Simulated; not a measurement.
**Cs, response to strain**

Base system: Cs in the bcc (W type) structure (space group Im-3m, No. 229; relaxed with 0.1 eV smearing).

```yaml
crystal:
  lattice:
    - [-3.00358, 3.00358, 3.00358]
    - [3.00358, -3.00358, 3.00358]
    - [3.00358, 3.00358, -3.00358]
  atoms:
    - { symbol: Cs, position: [0.00000, 0.00000, 0.00000] }
```

Cartesian axes are those of the cell as printed.

Strains are applied to the cell and any free atomic positions relax; under biaxial strain the out-of-plane vector relaxes too.

Calculations: unnamed code, PBEsol, PAW, cutoff 420 eV, without spin-orbit coupling.

Notes on the quantities. energy relative to the base: free energy F.

| case | ratio −ε⊥/ε∥ | energy relative to the base |
|---|---|---|
| base | – | 0 meV/atom |
| biaxial strain −3.00 %, plane normal [001], relaxed out of plane | 1.96 | +0.4 meV/atom |
| biaxial strain −1.50 %, plane normal [001], relaxed out of plane | 1.83 | +0.1 meV/atom |
| biaxial strain −1.00 %, plane normal [001], relaxed out of plane | (withheld) | +0.1 meV/atom |
| biaxial strain −0.50 %, plane normal [001], relaxed out of plane | – | 0.0 meV/atom |
| biaxial strain +1.00 %, plane normal [001], relaxed out of plane | 1.54 | +0.1 meV/atom |
| biaxial strain +1.50 %, plane normal [001], relaxed out of plane | 1.47 | +0.2 meV/atom |
| biaxial strain +2.00 %, plane normal [001], relaxed out of plane | 1.44 | +0.3 meV/atom |
| biaxial strain +2.50 %, plane normal [001], relaxed out of plane | 1.40 | (withheld) |
| biaxial strain +3.00 %, plane normal [001], relaxed out of plane | (withheld) | (withheld) |

Some entries are withheld; estimate them.


- biaxial strain −1.00 %, plane normal [001], relaxed out of plane, ratio −ε⊥/ε∥: 1.74
- biaxial strain +2.50 %, plane normal [001], relaxed out of plane, energy relative to the base: +0.6 meV/atom
- biaxial strain +3.00 %, plane normal [001], relaxed out of plane, ratio −ε⊥/ε∥: 1.36
- biaxial strain +3.00 %, plane normal [001], relaxed out of plane, energy relative to the base: +0.8 meV/atom

Whether these cells are dynamically stable was not tested. The final runs are not spin-polarised.
